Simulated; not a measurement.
The parent structure is MgS in the rock salt structure (space group Fm-3m, No. 225).

```
MgS
1.0
    0.00000     2.59100     2.59100
    2.59100     0.00000     2.59100
    2.59100     2.59100     0.00000
Mg S
1 1
Direct
  0.00000   0.00000   0.00000
  0.50000   0.50000   0.50000
```

Cartesian axes are those of the cell as printed.

All numbers come from Kohn–Sham DFT with the PBEsol functional, run with PAW and 420 eV plane waves, without spin-orbit coupling.

Strains are applied to the cell and any free atomic positions relax; under biaxial strain the out-of-plane vector relaxes too.

One change was made to it. Results:

| quantity | base | after |
|---|---|---|
| pressure (mean of the normal stresses, compression positive) | 0.00 GPa | 1.89 GPa |

Q: What was done to the base?
(A) biaxial strain −2.00 %, plane normal [001], relaxed out of plane
(B) biaxial strain −1.50 %, plane normal [001], relaxed out of plane
(C) biaxial strain +3.00 %, plane normal [001], relaxed out of plane

A: B, biaxial strain −1.50 %, plane normal [001], relaxed out of plane. For comparison, the pressure in the other runs: biaxial strain +3.00 %, plane normal [001], relaxed out of plane gives -2.82 GPa; biaxial strain −2.00 %, plane normal [001], relaxed out of plane gives 2.61 GPa.

No phonon test of stability was made.
